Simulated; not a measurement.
A structure of (SrO)6/(LaN)6 rock salt (001) superlattice on LaN off equilibrium:

```
CELL_PARAMETERS angstrom
      3.75491     0.00000     0.00000
      0.00000     3.75491     0.00000
      0.00000     0.00000    31.24449
ATOMIC_POSITIONS crystal
  Sr 0.00000 0.00000 0.00000
  O  0.50000 0.50000 0.00000
  Sr 0.50000 0.50000 0.08170
  O  0.00000 0.00000 0.08170
  Sr 0.00000 0.00000 0.16341
  O  0.50000 0.50000 0.16341
  Sr 0.50000 0.50000 0.24511
  O  0.00000 0.00000 0.24511
  Sr 0.00000 0.00000 0.32682
  O  0.50000 0.50000 0.32682
  Sr 0.50000 0.50000 0.40852
  O  0.00000 0.00000 0.40852
  La 0.00000 0.00000 0.49186
  N  0.50000 0.50000 0.49186
  La 0.50000 0.50000 0.57682
  N  0.00000 0.00000 0.57682
  La 0.00000 0.00000 0.66178
  N  0.50000 0.50000 0.66178
  La 0.50000 0.50000 0.74674
  N  0.00000 0.00000 0.74674
  La 0.00000 0.00000 0.83170
  N  0.50000 0.50000 0.83170
  La 0.50000 0.50000 0.91667
  N  0.00000 0.00000 0.91667
```

Level of theory: PBE (plane waves to 420 eV, PAW). Scalar-relativistic, without spin–orbit coupling. Its k-point mesh 8×8×1, Fermi–Dirac width 0.01 eV.

Task: What forces act on the atoms (eV/Å, in the order given), and what is the pressure?

Result: 
```
atom     Fx     Fy      Fz
----  -----  -----  ------
Sr1   0.000  0.000   0.246
O2    0.000  0.000  -0.231
Sr3   0.000  0.000   0.036
O4    0.000  0.000   0.056
Sr5   0.000  0.000   0.001
O6    0.000  0.000  -0.007
Sr7   0.000  0.000  -0.001
O8    0.000  0.000   0.007
Sr9   0.000  0.000  -0.036
O10   0.000  0.000  -0.056
Sr11  0.000  0.000  -0.246
O12   0.000  0.000   0.231
La13  0.000  0.000  -0.201
N14   0.000  0.000   0.536
La15  0.000  0.000  -0.038
N16   0.000  0.000  -0.129
La17  0.000  0.000  -0.002
N18   0.000  0.000   0.010
La19  0.000  0.000   0.002
N20   0.000  0.000  -0.010
La21  0.000  0.000   0.038
N22   0.000  0.000   0.129
La23  0.000  0.000   0.201
N24   0.000  0.000  -0.536
```

Pressure: -0.87 GPa.
